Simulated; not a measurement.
rock salt LiBr, (001) cell, strained to CaS (held in plane at the lattice of CaS): strain +3.66 and +3.66 % in plane, -2.75 % along the normal after relaxing.

```
CELL_PARAMETERS angstrom
      4.03887     0.00000     0.00000
      0.00000     4.03887     0.00000
      0.00000     0.00000     5.35854
ATOMIC_POSITIONS crystal
  Li 0.00000 0.00000 0.00000
  Br 0.50000 0.50000 0.00000
  Li 0.50000 0.50000 0.50000
  Br 0.00000 0.00000 0.50000
```

Values marked by level come from PBE (plane waves to 420 eV, PAW); PBE with spin-orbit coupling (plane waves to 420 eV, PAW); HSE06 (plane waves to 420 eV, PAW); HSE06 with spin-orbit coupling (plane waves to 420 eV, PAW). Geometries and values that name no level are of the first. Values not marked SOC have no spin–orbit coupling; PBE gaps are too small against experiment. Its k-point mesh 8×8×6, Fermi–Dirac width 0.01 eV. HSE06 ran on meshes of its own (5×5×4, 4×4×3); its edges and gaps are taken over the mesh and over extra points off it, mostly where PBE has its edges.

All levels ran on one geometry.

```csv
level,mesh,gap (eV),valence edge over the mean potential (eV),conduction edge (eV)
PBE,8×8×6,4.68,0.46,5.14
HSE06,5×5×4,___,___,___
PBE+SOC,8×8×6,4.51,0.63,5.14
HSE06+SOC,4×4×3,___,___,___
```

**Question.** Fill in the missing entries.

**Answer.** 
- HSE06, gap (eV): 5.88
- HSE06, valence edge over the mean potential (eV): -0.38
- HSE06, conduction edge (eV): 5.50
- HSE06+SOC, gap (eV): 5.70
- HSE06+SOC, valence edge over the mean potential (eV): -0.19
- HSE06+SOC, conduction edge (eV): 5.50
